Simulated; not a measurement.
Gap of wurtzite GaP, (11-20) cell, strained to CdO (GaP held in this type, which need not be the stable form; held in plane at the PBE lattice of wurtzite CdO, a hypothetical form of a rocksalt compound), on one geometry relaxed at PBE.

Values marked by level come from r2SCAN (plane waves to 500 eV, PAW); HSE06 (plane waves to 420 eV, PAW). Geometries and values that name no level are of the first. Spin–orbit coupling is left out. Its k-point mesh 5×5×8, Fermi–Dirac width 0.01 eV. HSE06 ran on meshes of its own (3×4×5); its edges and gaps are taken over the mesh and over extra points off it, mostly where PBE has its edges.

```
level   gap (eV)
------  --------
r2SCAN       ___
HSE06       0.38
```

Q: What belongs in the gaps?

A: 
- r2SCAN, gap (eV): 0.00
